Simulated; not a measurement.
Structures of equal composition on the (110) surface of germanium: Si on all surface atoms, no caps; Si on all atoms bonded under the surface atoms, no caps. The slabs share one bottom face, and each structure is named by its start. These are constructed structures in small cells; real faces may alloy, dewet or reconstruct in larger ones, and not all known structures of the face are among them. Slabs of 14 Ge and Si atoms per cell, besides the H on the bottom, Fermi-Dirac smearing of 0.025 eV. Bottom of the slabs: built like the top, H on every dangling bond, free. Relaxed from the named starts with such symmetry as they have, which here holds the two surface atoms of a cell at equal height, so that the surface chains can't buckle (buckling could lower the energies and open a gap); on meshes of like density; energies extrapolated to zero smearing; no spin-orbit coupling, no U. Spin-polarised runs, if any, are marked in brackets, and their order is one that fits the cell; the others ran without spin. Where a second, spin-polarised start was run, the lower counts.

Computed with PBE (plane waves to 420 eV, PAW).

**Question.** Order them by energy per 1x1 cell (lowest first) at the level PBE.

**Answer.** Si on all atoms bonded under the surface atoms, no caps (0.000 eV, no gap over 0.04 eV on the mesh), Si on all surface atoms, no caps (0.250 eV, no gap over 0.04 eV on the mesh)
